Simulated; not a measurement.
Levels about the gap of amorphous carbon (C100) (100 atoms in a cell of 951 Å³, 2.10 g/cm³; zone centre alone, so wide bands show as single levels with stretches between that a denser mesh fills), at the geometry that PBE-D3(BJ) relaxed, where it gives 0.1 GPa on a denser mesh. The participation number counts the atoms over which a state spreads; weights are charges in smoothed Voronoi cells. The levels come from a single point, so bond lengths are those of that geometry. Method of the levels: PBE-D3(BJ), scalar-relativistic without spin-orbit coupling. Sampling: the zone centre alone; Fermi-Dirac width 0.05 eV; no spin polarisation. So small a spacing is near the smearing width and the bands' dispersion over the mesh, so it is a value of this cell and mesh.

Preparation: random packing, a CHGNet melt and quench, and a DFT relaxation. The hot cell started wider than the set density and was brought back towards it in steps. It is the lowest in DFT energy of 2 quenches. It is a model cell: composition and starting density were chosen by hand, and all elements were melted together. The geometry includes D3(BJ) dispersion. Its density started from a set value of 2.12 and ended at 2.10 g/cm³. Cooling (nominally 820 K/ps over its main leg) ran many orders faster than in experiment, which tends to leave more defects and strain. Values belong to this one cell and scatter from quench to quench. The volume was free in the relaxation, at fixed shape. Stress components on the final sampling reach 5.0 GPa. On a 2×2×2 Γ-centred mesh force components of up to 0.22 eV/Å stay, since the relaxation ran on one k-point at (1/4, 1/4, 1/4).

```csv
"E - E(highest filled), eV",filling,participation number,largest on,weight C
-0.76,filled,52.6,"C, 3 neighbours",1.00
-0.72,filled,53.3,"C, 2 neighbours",1.00
-0.62,filled,39.4,"C, 3 neighbours",1.00
-0.46,filled,47.3,"C, 3 neighbours",1.00
-0.42,filled,32.9,"C, 3 neighbours",1.00
-0.14,filled,33.2,"C, 2 neighbours",1.00
0.00,filled,40.7,"C, 3 neighbours",1.00
0.30,empty,35.6,"C, 3 neighbours",1.00
0.35,empty,37.4,"C, 3 neighbours",1.00
0.54,empty,30.7,"C, 3 neighbours",1.00
0.82,empty,22.8,"C, 2 neighbours",1.00
0.92,empty,22.6,"C, 3 neighbours",1.00
1.03,empty,36.0,"C, 3 neighbours",1.00
1.16,empty,34.4,"C, 2 neighbours",1.00
```

Most localised among these is the empty level at +0.92 eV, on a C atom, which has 3 neighbours (C 1.38 Å, C 1.49 Å, C 1.51 Å).
